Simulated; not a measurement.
System: antifluorite Li2Se. Method: r²SCANh (PAW).

Run with plane-wave cutoff 600 eV, 8×8×8 k mesh, scalar-relativistic PAW data made under PBE.

Cell (relaxed at this level):

```xyz
3
Lattice="0.0000 2.9885 2.9885 2.9885 0.0000 2.9885 2.9885 2.9885 0.0000" Properties=species:S:1:pos:R:3 pbc="T T T"
Li     1.4942     1.4942     1.4942
Li     4.4827     4.4827     4.4827
Se     0.0000     0.0000     0.0000
```

Problem. Estimate the elastic constant C11, elastic constant C44, Poisson ratio, Voigt–Reuss–Hill shear modulus (Hill average) and elastic constant C12 that the calculation returns.

Solution. 
elastic constant C11: 71.3 GPa
elastic constant C44: 30.2 GPa
Poisson ratio: 0.182
Voigt–Reuss–Hill shear modulus (Hill average): 28.8 GPa
elastic constant C12: 17.9 GPa

Elastic constants are with the ions relaxed.

It cost roughly 80 core-minutes of CPU time.
